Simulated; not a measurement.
Response to strain in K2PtC2

The parent structure is K$_{2}$PtC$_{2}$ (space group P-3m1, No. 164; a cell from a computed database, its experimental status unchecked).

```
K2PtC2
1.0
    5.21043     0.00000     0.00000
   -2.60522     4.51237     0.00000
    0.00000     0.00000     5.22582
K Pt C
2 1 2
Direct
  0.33333   0.66667   0.77415
  0.66667   0.33333   0.22585
  0.00000   0.00000   0.50000
  0.00000   0.00000   0.87799
  0.00000   0.00000   0.12201
```

Cartesian axes are those of the cell as printed.

Strains are applied to the cell and any free atomic positions relax; under biaxial strain the out-of-plane vector relaxes too.

The values are results of PBE (plane waves to 420 eV, PAW, no SOC), earlier PAW set, not measurements.

Notes on the quantities. pressure: mean of the normal stresses, compression positive; energy relative to the base: free energy F.

```tsv
variant	band gap	shortest interatomic distance	pressure	energy relative to the base
base	0.93 eV	1.275 Å	0.00 GPa	0 meV/atom
biaxial strain −4.62 %, plane normal [001], relaxed out of plane	1.08 eV	1.272 Å	2.09 GPa	+20 meV/atom
biaxial strain −2.29 %, plane normal [001], relaxed out of plane	1.00 eV	1.274 Å	0.91 GPa	+4.6 meV/atom
biaxial strain −1.77 %, plane normal [001], relaxed out of plane	0.98 eV	1.274 Å	0.69 GPa	+2.7 meV/atom
biaxial strain −1.53 %, plane normal [001], relaxed out of plane	0.97 eV	1.274 Å	0.59 GPa	+2.0 meV/atom
isotropic strain +2.33 %	1.03 eV	1.286 Å	-3.07 GPa	+18 meV/atom
isotropic strain +3.25 %	1.07 eV	1.289 Å	-4.00 GPa	+34 meV/atom
uniaxial strain ε_zz = −5.40 %	0.52 eV	1.244 Å	8.34 GPa	+90 meV/atom
tensor shear ε_yz = +2.39 %	0.89 eV	1.275 Å	-0.01 GPa	+1.0 meV/atom
```

Spin-orbit coupling, missing from the scalar runs, can matter with Pt. No phonon test of stability was made.

The program is a quantum-chemistry and plane-wave code.
